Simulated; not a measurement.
An input (r2SCAN/PAW, spin-orbit coupling left out):

Input:
```yaml
crystal:
  lattice:
    - [0, 2.7548030044, 2.7548030044]
    - [2.7548030044, 0, 2.7548030044]
    - [2.7548030044, 2.7548030044, 0]
  atoms:
    - { symbol: N, position: [0.75, 0.75, 0.75] }
    - { symbol: Bi, position: [0, 0, 0] }
basis: { ecutwfc: 500, ecutrho_ratio: 4, xc_grid: 4, fft_grid_basis: typed }
kpoints: { mp_grid: { grid: [15, 15, 15] } }
hamiltonian:
  xc: r2scan
  dispersion: none
  pseudopotentials: { kind: paw }
scf: { occupations: { method: fermi_dirac, width: 0.05 }, convergence: { dr2_threshold: 0.0000000002 } }
output: { forces: true, stress: true }
checkpoint: { write: state.ck, write_every: 1000 }
```

Which set-up lines will the program print for symmetry, k-points, plane waves at Γ and bands?

Space group F-43m (ITA 216) with 24 operations, k-points 120 of 3375, 1067 plane waves at Γ, 14 bands.

A substituted structure can be a hypothetical phase: it was relaxed in the symmetry of its start and not tested for stability.
